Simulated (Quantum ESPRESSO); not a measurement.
**Input and output of a self-consistent single point for Mg₁₄ZnSb (Amm2, 16 atoms in the cell) (Quantum ESPRESSO)**

Method: LDA (PZ), GBRV 1.5 ultrasoft (LDA) pseudopotentials (plane waves; Quantum ESPRESSO).

The input file:

```fortran
&CONTROL
  calculation = 'scf',
  prefix = 'mg14znsb',
  outdir = './tmp',
  pseudo_dir = './',
  tprnfor = .true.,
  tstress = .true.,
/
&SYSTEM
  ibrav = 0,
  nat = 16,
  ntyp = 3,
  ecutwfc = 50,
  ecutrho = 250,
  occupations = 'smearing',
  smearing = 'cold',
  degauss = 0.0073499,
/
&ELECTRONS
  conv_thr = 1.0d-9,
  mixing_beta = 0.4,
/
ATOMIC_SPECIES
Mg    24.3050  mg_lda_v1.4.uspp.F.UPF
Zn    65.3800  zn_lda_v1.uspp.F.UPF
Sb   121.7600  sb_lda_v1.4.uspp.F.UPF
ATOMIC_POSITIONS {crystal}
Mg    0.0000000000    0.1657400000    0.1657400000
Mg    0.0000000000    0.6659100000    0.6659100000
Mg    0.5000000000    0.1660900000    0.6650300000
Mg    0.5000000000    0.6650300000    0.1660900000
Mg    0.0000000000    0.1663800000    0.6671400000
Mg    0.0000000000    0.6671400000    0.1663800000
Mg    0.2523000000    0.3298700000    0.8382300000
Mg    0.7477000000    0.8382300000    0.3298700000
Mg    0.7477000000    0.3298700000    0.8382300000
Mg    0.2523000000    0.8382300000    0.3298700000
Mg    0.2516000000    0.3320500000    0.3320500000
Mg    0.7484000000    0.3320500000    0.3320500000
Mg    0.2481800000    0.8342500000    0.8342500000
Mg    0.7518200000    0.8342500000    0.8342500000
Zn    0.5000000000    0.1682400000    0.1682400000
Sb    0.5000000000    0.6666600000    0.6666600000
K_POINTS {automatic}
2 5 5  1 1 1
CELL_PARAMETERS {angstrom}
  10.2868200000     0.0000000000     0.0000000000
   0.0000000000     3.2361450000     5.4181850000
   0.0000000000    -3.2361450000     5.4181850000
```

The program printed (abridged):

```
     Message from routine setup:
     using ibrav=0 with symmetry is DISCOURAGED, use correct ibrav instead
     G-vector sticks info
     --------------------
     sticks:   dense  smooth     PW     G-vecs:    dense   smooth      PW
     Sum        4609    3683   1043               162417   116347   17317

     bravais-lattice index     =            0
     lattice parameter (alat)  =      19.4393  a.u.
     unit-cell volume          =    2434.3865 (a.u.)^3
     number of atoms/cell      =           16
     number of atomic types    =            3
     number of electrons       =       175.00
     number of Kohn-Sham states=          106
     kinetic-energy cutoff     =      50.0000  Ry
     charge density cutoff     =     250.0000  Ry
     scf convergence threshold =      1.0E-09
     mixing beta               =       0.4000
     number of iterations used =            8  plain     mixing
     Exchange-correlation=  SLA  PZ   NOGX NOGC
                           (   1   1   0   0   0   0   0)

     crystal axes: (cart. coord. in units of alat)
               a(1) = (   1.000000   0.000000   0.000000 )
               a(2) = (   0.000000   0.314591   0.526711 )
               a(3) = (   0.000000  -0.314591   0.526711 )

     reciprocal axes: (cart. coord. in units 2 pi/alat)
               b(1) = (  1.000000  0.000000 -0.000000 )
               b(2) = ( -0.000000  1.589363  0.949287 )
               b(3) = (  0.000000 -1.589363  0.949287 )

     ./mg_lda_v1.4.uspp.F.UPF
     Pseudo is Ultrasoft, Zval = 10.0
     Using radial grid of  821 points,  7 beta functions with:
     Q(r) pseudized with  8 coefficients,  rinner =    1.200   1.200   1.200
                                                       1.200   1.200

     ./zn_lda_v1.uspp.F.UPF
     Pseudo is Ultrasoft, Zval = 20.0
     Using radial grid of  943 points,  6 beta functions with:
   [... lines left out ...]
        15        Zn     tau(  15) = (   0.5000000   0.0000000   0.1772278  )
        16        Sb     tau(  16) = (   0.5000000   0.0000000   0.7022748  )

     number of k points=     9  Marzari-Vanderbilt smearing, width (Ry)=  0.0073
                       cart. coord. in units 2pi/alat
        k(    1) = (   0.2500000   0.0000000   0.1898573), wk =   0.1600000
        k(    2) = (   0.2500000  -0.3178727   0.3797146), wk =   0.3200000
        k(    3) = (   0.2500000   0.9536180  -0.3797146), wk =   0.3200000
        k(    4) = (   0.2500000   0.6357453  -0.1898573), wk =   0.3200000
        k(    5) = (   0.2500000   0.3178727   0.0000000), wk =   0.1600000
        k(    6) = (   0.2500000   0.0000000   0.5695719), wk =   0.1600000
        k(    7) = (   0.2500000   1.2714906  -0.1898573), wk =   0.3200000
        k(    8) = (   0.2500000   0.9536180   0.0000000), wk =   0.1600000
        k(    9) = (   0.2500000   0.0000000  -0.9492865), wk =   0.0800000

     Dense  grid:   162417 G-vectors     FFT dimensions: ( 100,  64,  64)

     Smooth grid:   116347 G-vectors     FFT dimensions: (  90,  54,  54)

     Initial potential from superposition of free atoms

     starting charge     169.7971, renormalised to     175.0000
     Self-consistent Calculation

     iteration #  1     ecut=    50.00 Ry     beta= 0.40
     Davidson diagonalization with overlap
     ethr =  1.00E-02,  avg # of iterations =  5.7

     total energy              =   -2337.59436558 Ry
     estimated scf accuracy    <     104.09081037 Ry

     iteration #  2     ecut=    50.00 Ry     beta= 0.40
     Davidson diagonalization with overlap
     ethr =  1.00E-02,  avg # of iterations =  4.2

     total energy              =   -2384.33710751 Ry
     estimated scf accuracy    <     220.36235071 Ry

     iteration #  3     ecut=    50.00 Ry     beta= 0.40
     Davidson diagonalization with overlap
     ethr =  1.00E-02,  avg # of iterations =  5.0

     total energy              =   -2398.34719457 Ry
     estimated scf accuracy    <      24.97405455 Ry

   [... 11 blocks of this kind left out ...]

     iteration # 15     ecut=    50.00 Ry     beta= 0.40
     Davidson diagonalization with overlap
     ethr =  2.46E-11,  avg # of iterations =  3.0

     total energy              =   -2396.68694304 Ry
     estimated scf accuracy    <          2.3E-09 Ry

     iteration # 16     ecut=    50.00 Ry     beta= 0.40
     Davidson diagonalization with overlap
     ethr =  1.30E-12,  avg # of iterations =  2.8
     End of self-consistent calculation

          k = 0.2500 0.0000 0.1899 ( 14556 PWs)   bands (ev):

  -119.1450 -73.7702 -73.7571 -73.7566 -69.4908 -69.4900 -69.3443 -69.3443
   -69.3434 -69.3434 -69.2928 -69.2926 -69.2917 -69.2085 -69.2084 -69.1842
   -69.1833 -69.1639 -36.9378 -36.9292 -36.9219 -36.9204 -36.9202 -36.9130
   -36.7899 -36.7897 -36.7813 -36.7813 -36.7802 -36.7793 -36.7769 -36.7769
   -36.7768 -36.7766 -36.7688 -36.7687 -36.7352 -36.7349 -36.7292 -36.7290
   -36.7287 -36.7227 -36.7220 -36.7218 -36.7198 -36.6471 -36.6468 -36.6427
   -36.6423 -36.6410 -36.6406 -36.6226 -36.6225 -36.6219 -36.6210 -36.6200
   -36.6081 -36.5997 -36.5992 -36.5899 -22.7089 -22.7073 -22.7071 -22.7023
   -22.7018  -3.8606  -0.9513  -0.9477  -0.9412  -0.9400  -0.9269  -0.4620
     0.4779   1.4197   2.4817   2.4819   2.8007   3.4013   3.7209   3.8186
     3.9138   4.3361   4.3993   4.6791   4.8089   4.9621   5.1998   5.6682
     5.7001   5.9160   6.2509   6.4278   6.5792   7.0676   7.2625   7.4537
     7.9985   8.3278   8.7878   9.2428   9.4617   9.9517   9.9838  10.4675
    10.8817  11.2328

          k = 0.2500-0.3179 0.3797 ( 14529 PWs)   bands (ev):

  -119.1450 -73.7701 -73.7571 -73.7566 -69.4907 -69.4900 -69.3442 -69.3442
   -69.3435 -69.3435 -69.2928 -69.2926 -69.2917 -69.2085 -69.2084 -69.1841
   -69.1834 -69.1639 -36.9368 -36.9298 -36.9217 -36.9205 -36.9197 -36.9139
   -36.7885 -36.7883 -36.7816 -36.7816 -36.7797 -36.7790 -36.7768 -36.7766
   -36.7761 -36.7760 -36.7698 -36.7698 -36.7351 -36.7349 -36.7295 -36.7294
   -36.7289 -36.7228 -36.7221 -36.7219 -36.7198 -36.6471 -36.6466 -36.6431
   -36.6426 -36.6413 -36.6408 -36.6227 -36.6223 -36.6218 -36.6201 -36.6187
   -36.6089 -36.6005 -36.5997 -36.5909 -22.7089 -22.7073 -22.7071 -22.7023
   -22.7017  -3.7794  -0.9564  -0.9480  -0.9441  -0.9350  -0.9287  -0.2179
     0.3884   1.2417   1.8189   2.1969   2.8117   2.9073   3.2039   3.5598
     3.7605   4.1849   4.3632   4.8371   5.0133   5.4760   5.9055   6.0885
     6.1609   6.3762   6.6679   6.9764   7.1588   7.5771   8.0100   8.1539
     8.3078   8.4782   8.8892   9.1027   9.3640   9.6511  10.0246  10.1921
    10.3777  10.5859
   [... lines left out ...]
     the Fermi energy is     6.1365 ev
!    total energy              =   -2396.68694304 Ry
   [... lines left out ...]
     atom    4 type  1   force =     0.00000000   -0.00043822   -0.00173600
     atom    5 type  1   force =     0.00000000    0.00141632   -0.00103197
     atom    6 type  1   force =     0.00000000   -0.00141632   -0.00103197
     atom    7 type  1   force =     0.00553584   -0.00237663    0.00083404
     atom    8 type  1   force =    -0.00553584    0.00237663    0.00083404
     atom    9 type  1   force =    -0.00553584   -0.00237663    0.00083404
     atom   10 type  1   force =     0.00553584    0.00237663    0.00083404
     atom   11 type  1   force =     0.00265032    0.00000000   -0.00060595
     atom   12 type  1   force =    -0.00265032    0.00000000   -0.00060595
     atom   13 type  1   force =     0.00052301    0.00000000    0.00140170
     atom   14 type  1   force =    -0.00052301    0.00000000    0.00140170
     atom   15 type  2   force =     0.00000000   -0.00000000    0.00131368
     atom   16 type  3   force =     0.00000000    0.00000000    0.00023471

     Total force =     0.013569     Total SCF correction =     0.000051

          total   stress  (Ry/bohr**3)                   (kbar)     P=      -26.18
  -0.00019690   0.00000000   0.00000000          -28.97        0.00        0.00
   0.00000000  -0.00019155   0.00000000            0.00      -28.18        0.00
   0.00000000   0.00000000  -0.00014550            0.00        0.00      -21.40

   JOB DONE.
```

The run converged in 16 iterations.

The starting cell comes from a database of computed structures (which also holds hypothetical and non-ambient phases and stackings), without a prior relaxation at this level.

Cost on one core of a shared machine: roughly 7 min.
